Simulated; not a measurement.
hcp Re (0 0 1) on diamond (1 1 1) (film strained to the substrate, started from cuts of the bulks and a machine-learned relaxation; slabs C126 and Re42)

A periodic stack without vacuum, hcp Re (0 0 1) on diamond (1 1 1) (film strained to the substrate, started from cuts of the bulks and a machine-learned relaxation; slabs C126 and Re42): substrate slab C126, film Re42, surface cells [[-3, 3], [-3, 0]] and [[-3, -1], [-2, -3]], film strained by +3.2 and +3.2 %, outermost planes C/C and Re/Re as cut, which need not be the usual terminations.

The start was prepared with a machine-learned potential, and the result is one local minimum, with the in-plane cell held and forces under 0.04 eV/Å; the film can end far from its bulk form.

Calculation: PBE (plane waves to 420 eV, PAW). No spin–orbit coupling; the runs are not spin-polarised; PBE gaps are too small against experiment. Its k-point mesh 4×4×1, Fermi–Dirac width 0.05 eV.

- interface area: 49.7 Å²
- period: 27.83 Å
- heights between the nearest atoms of the two slabs at the two interfaces: 1.83 and 1.83 Å
- C–Re contacts across the interfaces within 1.22 times the sum of covalent radii: 36, mean 2.40 Å
- hole barrier (PBE): 0.37 eV
- electron barrier (PBE): 3.75 eV

```
CELL_PARAMETERS angstrom
      7.57638    -0.00014     0.01785
      3.78810     6.56072     0.09571
      1.01229    -1.63798    27.80867
ATOMIC_POSITIONS crystal
  C  0.61518 0.76428 0.05255
  C  0.28114 0.76802 0.05254
  C  0.61261 0.43451 0.05403
  C  0.94958 0.76529 0.05158
  C  0.28272 0.43219 0.05165
  C  0.61684 0.09634 0.05402
  C  0.94957 0.43228 0.05161
  C  0.28497 0.09822 0.05255
  C  0.95072 0.10049 0.05405
  C  0.83600 0.31852 0.03525
  C  0.51468 0.31158 0.03527
  C  0.84305 0.99010 0.03522
  C  0.17709 0.31639 0.03441
  C  0.51233 0.98233 0.03523
  C  0.84115 0.65111 0.03437
  C  0.17460 0.98796 0.03528
  C  0.50669 0.65039 0.03529
  C  0.17607 0.65224 0.03433
  C  0.37637 0.22433 0.12756
  C  0.04316 0.22471 0.12762
  C  0.37594 0.89119 0.12731
  C  0.70907 0.22468 0.12812
  C  0.04228 0.89169 0.12756
  C  0.37507 0.55858 0.12762
  C  0.70935 0.89046 0.12760
  C  0.04267 0.55778 0.12694
  C  0.70897 0.55767 0.12756
  C  0.60306 0.77541 0.10907
  C  0.26794 0.77722 0.10907
  C  0.60128 0.44331 0.10974
  C  0.93551 0.77720 0.10901
  C  0.26989 0.44294 0.10906
  C  0.60350 0.10897 0.10972
  C  0.93552 0.44281 0.10902
  C  0.26981 0.11044 0.10908
  C  0.93561 0.11111 0.10974
  C  0.13573 0.68342 0.20174
  C  0.80270 0.68310 0.20174
  C  0.13605 0.35006 0.20174
  C  0.46918 0.68336 0.20170
  C  0.80272 0.34998 0.20186
  C  0.13601 0.01666 0.20169
  C  0.46912 0.35013 0.20186
  C  0.80257 0.01653 0.20186
  C  0.46934 0.01652 0.20169
  C  0.36256 0.23558 0.18331
  C  0.02941 0.23567 0.18333
  C  0.36261 0.90193 0.18313
  C  0.69584 0.23534 0.18351
  C  0.02896 0.90196 0.18331
  C  0.36200 0.56885 0.18333
  C  0.69628 0.90142 0.18332
  C  0.02927 0.56861 0.18314
  C  0.69615 0.56840 0.18330
  C  0.89589 0.14216 0.27589
  C  0.56281 0.14204 0.27589
  C  0.89599 0.80876 0.27588
  C  0.22939 0.14203 0.27590
  C  0.56268 0.80866 0.27590
  C  0.89599 0.47534 0.27587
  C  0.22931 0.80874 0.27590
  C  0.56268 0.47525 0.27589
  C  0.22942 0.47534 0.27587
  C  0.12253 0.69403 0.25739
  C  0.78944 0.69391 0.25739
  C  0.12266 0.36082 0.25739
  C  0.45595 0.69403 0.25739
  C  0.78935 0.36073 0.25741
  C  0.12266 0.02739 0.25738
  C  0.45592 0.36073 0.25741
  C  0.78934 0.02730 0.25741
  C  0.45604 0.02731 0.25738
  C  0.65593 0.60038 0.34996
  C  0.32279 0.60050 0.34998
  C  0.65607 0.26747 0.35015
  C  0.98949 0.60073 0.34977
  C  0.32334 0.26724 0.34996
  C  0.65638 0.93410 0.34998
  C  0.98917 0.26770 0.34998
  C  0.32274 0.93413 0.35015
  C  0.98907 0.93465 0.34996
  C  0.88263 0.15298 0.33154
  C  0.54960 0.15266 0.33154
  C  0.88276 0.81954 0.33143
  C  0.21615 0.15272 0.33159
  C  0.54934 0.81939 0.33159
  C  0.88262 0.48610 0.33143
  C  0.21600 0.81954 0.33159
  C  0.54929 0.48600 0.33154
  C  0.21621 0.48595 0.33143
  C  0.41737 0.05888 0.42421
  C  0.08225 0.06072 0.42421
  C  0.41556 0.72562 0.42421
  C  0.74986 0.05885 0.42426
  C  0.08187 0.72712 0.42356
  C  0.41544 0.39317 0.42426
  C  0.74972 0.72494 0.42356
  C  0.08402 0.39282 0.42356
  C  0.74980 0.39325 0.42428
  C  0.64220 0.61135 0.40568
  C  0.30899 0.61174 0.40573
  C  0.64265 0.27830 0.40636
  C  0.97626 0.61142 0.40517
  C  0.31025 0.27754 0.40567
  C  0.64306 0.94436 0.40573
  C  0.97635 0.27844 0.40573
  C  0.30940 0.94489 0.40598
  C  0.97599 0.94562 0.40567
  C  0.17064 0.52456 0.49805
  C  0.84929 0.51757 0.49807
  C  0.17859 0.18583 0.49800
  C  0.50810 0.51975 0.49893
  C  0.84415 0.18487 0.49896
  C  0.17305 0.85385 0.49799
  C  0.50926 0.18385 0.49893
  C  0.84232 0.84593 0.49806
  C  0.51070 0.84820 0.49801
  C  0.40415 0.06812 0.48073
  C  0.07014 0.07191 0.48072
  C  0.40040 0.73789 0.48074
  C  0.73566 0.07076 0.48169
  C  0.06851 0.73979 0.47925
  C  0.40258 0.40389 0.48167
  C  0.73459 0.73559 0.47926
  C  0.07265 0.40169 0.47928
  C  0.73568 0.40385 0.48174
  Re 0.78133 0.38047 0.56886
  Re 0.35550 0.48772 0.56878
  Re 0.67473 0.06111 0.56877
  Re 0.20877 0.20991 0.57518
  Re 0.50230 0.80586 0.57523
  Re 0.09804 0.91633 0.57516
  Re 0.93860 0.64216 0.56470
  Re 0.53634 0.56079 0.64662
  Re 0.10965 0.70208 0.64596
  Re 0.39904 0.27578 0.64655
  Re 0.96313 0.42356 0.64595
  Re 0.25096 0.99257 0.65064
  Re 0.82182 0.13767 0.64636
  Re 0.68482 0.84782 0.64615
  Re 0.75849 0.38547 0.72760
  Re 0.32715 0.53380 0.72791
  Re 0.61072 0.10382 0.72744
  Re 0.18434 0.24849 0.72846
  Re 0.47409 0.81473 0.72889
  Re 0.03976 0.95730 0.72817
  Re 0.89925 0.67267 0.72929
  Re 0.50051 0.58997 0.80478
  Re 0.07440 0.73431 0.80583
  Re 0.35782 0.30450 0.80527
  Re 0.92675 0.45236 0.80562
  Re 0.21083 0.02346 0.80440
  Re 0.78578 0.16526 0.80400
  Re 0.64535 0.88095 0.80512
  Re 0.72182 0.41419 0.88728
  Re 0.28553 0.56234 0.88673
  Re 0.57496 0.13665 0.88731
  Re 0.14899 0.27677 0.88678
  Re 0.43366 0.84499 0.88251
  Re 0.99978 0.99005 0.88720
  Re 0.86284 0.70024 0.88684
  Re 0.47617 0.62734 0.95808
  Re 0.00981 0.77621 0.96441
  Re 0.32827 0.35125 0.96479
  Re 0.90272 0.45732 0.96432
  Re 0.18263 0.03157 0.95808
  Re 0.74684 0.19556 0.96860
  Re 0.58684 0.92196 0.95794
```
